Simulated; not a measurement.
A computed series for SrF2: pressure series

Take SrF$_{2}$ in the fluorite structure (space group Fm-3m, No. 225) as the base.

```yaml
crystal:
  lattice:
    - [0.00000, 2.92864, 2.92864]
    - [2.92864, 0.00000, 2.92864]
    - [2.92864, 2.92864, 0.00000]
  atoms:
    - { symbol: Sr, position: [0.00000, 0.00000, 0.00000] }
    - { symbol: F, position: [0.25000, 0.25000, 0.25000] }
    - { symbol: F, position: [0.75000, 0.75000, 0.75000] }
```

Cell and atoms are relaxed at each pressure.

Levels (PAW): PBE (420 eV, no SOC); PBEsol (420 eV, without spin-orbit coupling).

The base cell above is that of PBE; each level relaxes its own structures.

| case | lattice parameter a, PBE | lattice parameter a, PBEsol |
|---|---|---|
| pressure −2 GPa | 592.2 pm | 581.4 pm |
| pressure −1 GPa | 588.8 pm | 578.5 pm |
| pressure 0.3 GPa | 584.8 pm | 575.0 pm |
| pressure 0.7 GPa | 583.7 pm | 574.0 pm |
| pressure 1.5 GPa | 581.4 pm | 572.0 pm |
| pressure 3 GPa | 577.6 pm | 568.6 pm |
| pressure 5 GPa | 572.9 pm | 564.5 pm |
| pressure 7.5 GPa | 567.7 pm | 559.8 pm |
| pressure 10 GPa | 563.2 pm | 555.7 pm |

PBE lies above PBEsol in every row, by 7.5 pm to 10.8 pm. They put the cases in the same order.

Load acts through the strain it causes; cell and atoms are relaxed under it. Whether these cells are dynamically stable was not tested. No other phases were tried under pressure.
